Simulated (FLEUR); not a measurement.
Troubleshooting FLEUR: a failed run on CoPt (P4/mmm, 2 atoms in the cell). The aim is a self-consistent single point with DFT, PBE, all-electron FLAPW (FLEUR), scalar-relativistic valence.

The input file:

```xml
# input of inpgen
CoPt FLAPW
&input film=f /
2.7448060000 0.0000000000 0.0000000000
0.0000000000 2.7448060000 0.0000000000
0.0000000000 0.0000000000 3.8183500000
1.8897261246
1.0 1.0 1.0

2
27 0.0000000000 0.0000000000 0.0000000000 : 3.00
78 0.5000000000 0.5000000000 0.5000000000 : 1.00

&comp jspins=2 /
&kpt div1=7 div2=7 div3=5 /
&end /
# inp.xml
<?xml version="1.0" encoding="UTF-8" standalone="no"?>
<fleurInput fleurInputVersion="0.39">
   <comment>
      CoPt FLAPW                                                                                          
   </comment>
   <calculationSetup>
      <cutoffs Kmax="4.3" Gmax="17.2" GmaxXC="17.2" numbands="0"/>
      <scfLoop itmax="100" minDistance="0.00001" maxIterBroyd="15" imix="Anderson" alpha="0.05" precondParam="0.0" spinf="2.0"/>
      <coreElectrons ctail="T" frcor="F" kcrel="0" coretail_lmax="0"/>
      <xcFunctional name="pbe" relativisticCorrections="F"/>
      <magnetism jspins="2"/>
      <soc l_soc="F" theta="0.0" phi="0.0" spav="F"/>
      <expertModes spex="0" secvar="F"/>
      <geometryOptimization l_f="T" forcealpha="1.0" forcemix="BFGS" epsdisp="0.00001" epsforce="0.00001"/>
      <ldaU l_linMix="F" mixParam="0.05" spinf="1.0"/>
   </calculationSetup>
   <cell>
      <bzIntegration valenceElectrons="31.0" mode="hist" fermiSmearingEnergy="0.00367493">
         <kPointListSelection listName="default-1"/>
         <!-- k-points included here -->
         <xi:include xmlns:xi="http://www.w3.org/2001/XInclude" href="kpts.xml"> </xi:include>
      </bzIntegration>
      <!-- symmetry operations included here -->
      <xi:include xmlns:xi="http://www.w3.org/2001/XInclude" href="sym.xml"> </xi:include>
      <bulkLattice scale="1.0">
         <bravaisMatrix>
            <row-1>    5.1869316051588275     0.0000000000000000     0.0000000000000000</row-1>
            <row-2>    0.0000000000000000     5.1869316051588275     0.0000000000000000</row-2>
            <row-3>    0.0000000000000000     0.0000000000000000     7.2156357478664095</row-3>
         </bravaisMatrix>
      </bulkLattice>
   </cell>
   <atomSpecies>
      <species name="Cobalt (Co3.000" element="Co" atomicNumber="27">
         <mtSphere radius="2.82" gridPoints="829" logIncrement="0.015"/>
         <atomicCutoffs lmax="10" lnonsphr="8"/>
         <electronConfig flipSpins="F">
            <coreConfig>(1s1/2) (2s1/2) (2p1/2) (2p3/2) (3s1/2)</coreConfig>
            <valenceConfig>(3p1/2) (3p3/2) (4s1/2) (3d3/2) (3d5/2)</valenceConfig>
            <stateOccupation state="(3d3/2)" spinUp="2.0" spinDown="0.8"/>
            <stateOccupation state="(3d5/2)" spinUp="3.0" spinDown="1.2"/>
         </electronConfig>
         <energyParameters s="4" p="4" d="3" f="4"/>
         <lo type="SCLO" l="1" n="3" eDeriv="0"/>
      </species>
      <species name="Platinum (1.000" element="Pt" atomicNumber="78">
         <mtSphere radius="2.82" gridPoints="829" logIncrement="0.016"/>
         <atomicCutoffs lmax="10" lnonsphr="8"/>
         <electronConfig flipSpins="F">
            <coreConfig>(1s1/2) (2s1/2) (2p1/2) (2p3/2) (3s1/2) (3p1/2) (3p3/2) (4s1/2) (3d3/2) (3d5/2) (4p1/2) (4p3/2) (5s1/2) (4d3/2) (4d5/2) (4f5/2) (4f7/2)</coreConfig>
            <valenceConfig>(5p1/2) (5p3/2) (6s1/2) (5d3/2) (5d5/2)</valenceConfig>
            <stateOccupation state="(6s1/2)" spinUp="0.5" spinDown="0.5"/>
            <stateOccupation state="(5d3/2)" spinUp="2.0" spinDown="1.6"/>
            <stateOccupation state="(5d5/2)" spinUp="3.0" spinDown="2.4"/>
         </electronConfig>
         <energyParameters s="6" p="6" d="5" f="5"/>
         <lo type="SCLO" l="1" n="5" eDeriv="0"/>
      </species>
   </atomSpecies>
   <atomGroups>
      <atomGroup species="Cobalt (Co3.000">
         <relPos label="                   1">.0000000000 .0000000000 .0000000000</relPos>
         <force calculate="T" relaxXYZ="TTT"/>
      </atomGroup>
      <atomGroup species="Platinum (1.000">
         <relPos label="                   2">1.000/2.000 1.000/2.000 1.000/2.000</relPos>
         <force calculate="T" relaxXYZ="TTT"/>
      </atomGroup>
   </atomGroups>
   <output dos="F" band="F" slice="F">
      <checks vchk="F" cdinf="F"/>
      <bandDOS minEnergy="-.5*Htr" maxEnergy="0.5*Htr" sigma="0.015" storeEVData="T"/>
      <vacuumDOS vacdos="F" integ="F" star="F" nstars="0" locx1="0.0" locy1="0.0" locx2="0.0" locy2="0.0" nstm="0" tworkf="0.0"/>
      <unfoldingBand unfoldBand="F" supercellX="1" supercellY="1" supercellZ="1"/>
      <plotting iplot="0" polar="F">
         <plot TwoD="T" vec1="  1.0  0.0  0.0" vec2="  0.0  1.0  0.0" vec3="  0.0  0.0  1.0" zero="  0.0  0.0  0.0" file="plot"/>
      </plotting>
      <chargeDensitySlicing numkpt="0" minEigenval="0.0" maxEigenval="0.0" nnne="0" pallst="F"/>
      <specialOutput eonly="F"/>
      <magneticCircularDichroism mcd="F" energyLo="-10.0" energyUp="0.0"/>
   </output>
  <!-- We include the file relax.xml here to enable relaxations (see documentation) -->
  <xi:include xmlns:xi="http://www.w3.org/2001/XInclude" href="relax.xml"> <xi:fallback/> </xi:include>
</fleurInput>
```

Output (repeated stretches shortened):

```
      Welcome to FLEUR        (www.flapw.de)
      MaX-Release 8.1          (www.max-centre.eu)
**************FLEUR-Error*****************
Error message: Overlapping MT-radii of two neighbours detected.
Error occurred in subroutine: chkmt
Error from PE:0/1
 Last known location:
```

Task: Read the log: what does the program object to, and what is the fix?

Result: The fault is overlapping muffin-tin spheres. The method divides space into non-overlapping spheres and the region between them. To fix it, shrink the radii. The program stopped before any SCF iteration.

The sound input it was made from differs as follows (other fixes are possible):
```diff
-         <mtSphere radius="2.82" gridPoints="829" logIncrement="0.015"/>
+         <mtSphere radius="2.35" gridPoints="829" logIncrement="0.015"/>
-         <mtSphere radius="2.82" gridPoints="829" logIncrement="0.016"/>
+         <mtSphere radius="2.35" gridPoints="829" logIncrement="0.016"/>
```

With that input, the run converged in 33 iterations: free energy E − TS -539879.7341 eV; Fermi level (on the code's own zero) 12.06 eV; size of the cell's spin moment 2.32 μB; site moments (μB, in the program's spheres or projections) Co 2.01, Pt 0.40 (DFT, PBE, all-electron FLAPW (FLEUR), scalar-relativistic valence).

On the sound input: the starting cell comes from a database of computed structures (which also holds hypothetical and non-ambient phases and stackings), without a prior relaxation at this level. Its lattice was rescaled by a random factor within 2.5 % of one. Spin-orbit coupling is off. The magnetic order is the one reached from the typed start; others were not searched systematically. Values depend on the basis (sphere radii, cutoffs, local orbitals), which need not be converged.
